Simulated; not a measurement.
The parent structure is Ge2Sb2Te5 in the Kooi stacking, Te–Sb–Te–Ge–Te–Ge–Te–Sb–Te (space group P-3m1, No. 164; a = 4.294 Å, c = 17.636 Å). Axes: x lies along a and z along c of the hexagonal cell.

Method: PBE, PAW, 420 eV (scalar-relativistic without spin-orbit coupling), earlier PAW set.

Strains are applied to the cell and any free atomic positions relax; under biaxial strain the out-of-plane vector relaxes too.

One change was made to it. Results:

The band gap increases by 0.09 eV (0.53 eV → 0.62 eV); the gap character becomes indirect, Γ–M (29 % along) → Γ (base: indirect, Γ → K–Γ (88 % along)); the pressure (mean of the normal stresses, compression positive) goes from zero to -0.87 GPa.

Task: Which change produced these results?
A. isotropic strain +1.42 %
B. biaxial strain +2.15 %, plane normal [001], relaxed out of plane
C. uniaxial strain ε_xx = −0.59 %
D. biaxial strain −1.51 %, plane normal [001], relaxed out of plane
E. biaxial strain −0.89 %, plane normal [001], relaxed out of plane

Result: A, isotropic strain +1.42 %. For comparison, the band gap in the other runs: biaxial strain −1.51 %, plane normal [001], relaxed out of plane gives 0.54 eV; biaxial strain −0.89 %, plane normal [001], relaxed out of plane gives 0.54 eV; biaxial strain +2.15 %, plane normal [001], relaxed out of plane gives 0.43 eV; uniaxial strain ε_xx = −0.59 % gives 0.49 eV.

Spin-orbit coupling, missing from the scalar runs, can matter with Sb and Te. PBE has no dispersion correction, so the spacing between the van der Waals-bonded blocks is uncertain. Stability against distortions was not tested. Labels are those of the standard path for the cell's own space group.
